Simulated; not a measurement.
Runs on several systems. Levels: (1) DFT, PBEsol, plane waves, the program's default PAW files; (2) DFT, LDA, plane waves, the program's default PAW files; (3) DFT, PBE, plane waves, the program's default PAW files; (4) DFT, r2SCAN, plane waves, the program's default PAW files. Common settings: task = single point, kind of files = paw, scf.occupations.method = fermi_dirac, output.forces = true, binding of workers (--pin) = off, k-point pools (--kpoint-pools) = 1, memory maximum (--max-ram) = 8GiB, accuracy = medium (default), basis.precision = auto (default), scf.eigensolver.kind = auto (default), scf.mixing.algorithm = auto (default), scf.mixing.preconditioner = auto (default), scf.lower_state_search = light (default).

One run each, counts alone.

| no. | system | kind | level | kpoints.mp_grid.grid | hamiltonian.xc | scf.occupations.width | magnetization.spin_polarized | cell edges (Å) | k-points after symmetry | bands at the start | electrons | layout | applications of H to a band |
|---|---|---|---|---|---|---|---|---|---|---|---|---|---|
| 1 | VSi2, atoms displaced (from the phase in space group 181, mp-11190) (Si6V3), 9 atoms, spin-polarised from a ferromagnetic start (2 μB on V), ending non-magnetic | compound, bulk, spin-polarised | (1) | 6×6×4 | pbesol | 0.05 eV | true | 4.5×4.5×6.3 | 76 | 44 | 63 | 4 threads | 176566 |
| 2 | TlGeBr3 (from the phase in space group 62, mp-998746) (Ge4Br12Tl4), 20 atoms | compound, long cell | (2) | 2×6×2 | lda | 0.05 eV | not set | 9.5×4.2×15.5 | 16 | 116 | 192 | 4 threads | 28264 |
| 3 | MoS2, single layer in vacuum (from the phase in space group 187, mp-1023924), 3 atoms, spin-polarised from a ferromagnetic start (2 μB on Mo), ending non-magnetic | compound, long cell, spin-polarised | (1) | 6×6×1 | pbesol | 0.05 eV | true | 3.2×3.2×17.3 | 7 | 18 | 26 | 4 threads | 7054 |
| 4 | Cu, atoms displaced (from the phase in space group 194, mp-989782), 2 atoms | metal, bulk | (1) | 16×16×8 | pbesol | 0.1 eV | not set | 2.5×2.5×4.1 | 1028 | 23 | 38 | 4 threads | 332665 |
| 5 | Sr2TaGaO6, atoms displaced (from the phase in space group 87, mp-12427) (O6GaSr2Ta), 10 atoms | compound, bulk | (2) | 6×6×6 | lda | 0.05 eV | not set | 5.6×5.6×5.6 | 112 | 51 | 82 | 4 threads | 124019 |
| 6 | Rb2LiVO4 (from the phase in space group 36, mp-19123) (Li2O8V2Rb4), 16 atoms, spin-polarised from a ferromagnetic start (2 μB on V), ending non-magnetic | compound, bulk, spin-polarised | (1) | 4×4×2 | pbesol | 0.05 eV | true | 6.5×6.5×7.9 | 14 | 76 | 116 | 4 threads | 53349 |
| 7 | YN, long cell, atoms displaced (from the phase in space group 225, mp-2114) (N6Y6), 12 atoms | compound, long cell | (3) | 8×8×2 | pbe | 0.05 eV | not set | 3.5×3.5×20.8 | 68 | 60 | 96 | 4 threads | 49693 |
| 8 | Sn (from the phase in space group 227, mp-117), 2 atoms | metal, bulk | (3) | 8×8×8 | pbe | 0.1 eV | not set | 4.6×4.6×4.6 | 29 | 18 | 28 | 4 threads | 9969 |
| 9 | P, atoms displaced (from the phase in space group 166, mp-130), 2 atoms | element, bulk | (4) | 6×6×6 | r2scan | 0.05 eV | not set | 3.7×3.7×3.7 | 112 | 9 | 10 | 4 threads | 22447 |

Changes, each made alone in every run:
A. scf.eigensolver.full_accuracy: false (default) → true
B. scf.eigensolver.kind: auto (default) → davidson; scf.eigensolver.max_subspace_factor: not set → 2
C. scf.algorithm: auto (default) → direct_min

Question: Where does each change help in applications of H to a band, and where does it hurt (bar: 25 % and three or more)?

Answer: 
- A helps for no system and costs for 1, 2, 3, 4, 5, 6, 7, 8, 9.
- B helps for no system and costs for 1, 2, 4, 5, 6, 7, 8; within the bar: 3, 9.
- C helps for no system and costs for 1, 2, 3, 4, 5, 6, 7, 8, 9.

```json
[
 {"no.": "1", "before": "176566", "A (ratio)": "424597 (2.4)", "B (ratio)": "276295 (1.6)", "C (ratio)": "769290 (4.4)"},
 {"no.": "2", "before": "28264", "A (ratio)": "72392 (2.6)", "B (ratio)": "45119 (1.6)", "C (ratio)": "102789 (3.6)"},
 {"no.": "3", "before": "7054", "A (ratio)": "18084 (2.6)", "B (ratio)": "8304 (1.2)", "C (ratio)": "15162 (2.1)"},
 {"no.": "4", "before": "332665", "A (ratio)": "733202 (2.2)", "B (ratio)": "553440 (1.7)", "C (ratio)": "871692 (2.6)"},
 {"no.": "5", "before": "124019", "A (ratio)": "278744 (2.2)", "B (ratio)": "179888 (1.5)", "C (ratio)": "351681 (2.8)"},
 {"no.": "6", "before": "53349", "A (ratio)": "146235 (2.7)", "B (ratio)": "84486 (1.6)", "C (ratio)": "359555 (6.7)"},
 {"no.": "7", "before": "49693", "A (ratio)": "115914 (2.3)", "B (ratio)": "92482 (1.9)", "C (ratio)": "200171 (4.0)"},
 {"no.": "8", "before": "9969", "A (ratio)": "16850 (1.7)", "B (ratio)": "13631 (1.4)", "C (ratio)": "19015 (1.9)"},
 {"no.": "9", "before": "22447", "A (ratio)": "39496 (1.8)", "B (ratio)": "22629 (1.0)", "C (ratio)": "38987 (1.7)"}
]
```

Pairs with a ratio agree in their result (bars such as 1.0 meV/atom in energy, 10 meV/Å in forces (largest component), 0.020 μB/atom in magnetization, 0.020 μB/atom in absolute magnetization). An iteration's cost differs between solvers, so these counts don't give the time.

Keys are those of the program.
